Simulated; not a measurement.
The slab is C(111) 1x1 surface, 12 top atoms, 3 bilayers, bottom bilayer H-capped and fixed, every top atom capped by H; cell 7.5 x 8.7 Å; about 5 Å thick over the host's atoms, 36 atoms held. Method: PBE-D3(BJ) (plane waves to 420 eV, PAW). k mesh 2 x 1 x 1. The slab states were run without spin polarisation. Results hold for this slab, coverage and mesh. Energies are static: no zero-point or thermal part. Each state was relaxed from one prepared geometry.

One SiF4 a cell is brought to C(111):H. Relaxed result near the molecule:

```csv
atom,x (Å),y (Å),z (Å)
H(15),1.258,2.174,7.818
H(30),-0.002,4.354,7.818
H(31),1.256,6.532,7.818
H(47),3.772,2.174,7.818
H(62),2.516,4.353,7.813
H(63),3.774,6.532,7.818
H(94),5.031,4.354,7.819
Si(a0),2.406,4.377,10.798
F(a1),3.670,5.178,10.301
F(a2),1.092,5.063,10.260
F(a3),2.482,2.888,10.285
F(a4),2.381,4.379,12.375
```

Problem. What is the adsorption energy against the free SiF4 and the slab before, and how much of it is dispersion?

Solution. -0.21 eV (negative: bound); the D3 term gives -0.22 eV of it. Its closest contacts to the rest of the cell: F(a2)...H(30) 2.77 Å, F(a1)...H(63) 2.83 Å, F(a3)...H(15) 2.84 Å.
